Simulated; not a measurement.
Consider NbN in the rock salt structure (space group Fm-3m, No. 225; a = 4.421 Å).

The other end (x = 1) is TaN in the rock salt structure (space group Fm-3m, No. 225): 10.77 Å³/atom, gap zero; this end may not be an ambient phase.

The values are results of an electronic-structure code, PBE, PAW, cutoff 420 eV, without spin-orbit coupling, earlier PAW set, not measurements.

Modification: Ta replaces 33.3 % of the Nb, ordered in a cell of 6 atoms (starting symmetry Immm) and fully relaxed.

Tabulated Pauling electronegativity and covalent radius: Nb 1.60, 1.64 Å; Ta 1.50, 1.70 Å.

Starting cell:

```
CELL_PARAMETERS angstrom
      0.00000    -2.20975    -2.20975
     -4.41950     0.00000     0.00000
      2.20975     4.41950    -2.20975
ATOMIC_POSITIONS crystal
  N  0.00000 0.00000 0.00000
  N  0.33333 0.33333 0.66667
  N  0.66667 0.66667 0.33333
  Nb 0.00000 0.50000 0.00000
  Ta 0.33333 0.83333 0.66667
  Nb 0.66667 0.16667 0.33333
```

Task: Estimate the effect on the mixing energy, mean first-shell distances and deviation of the volume from the linear.

Result: The mixing energy comes out as -0.02 eV/atom (to 0.01 eV only: unlike meshes or grids); the mean first-shell distances amounts to Nb–N 2.231 Å (end compound 2.211 Å), Ta–N 2.176 Å (end compound 2.208 Å); the deviation of the volume from the linear (Vegard-type) interpolation comes out as +0.3 %.

These are small ordered cells, not random alloys; other orderings at the same x differ. Stability against distortions was not tested. The final runs are not spin-polarised. This is not the structure that TaN has at room temperature and ambient pressure.
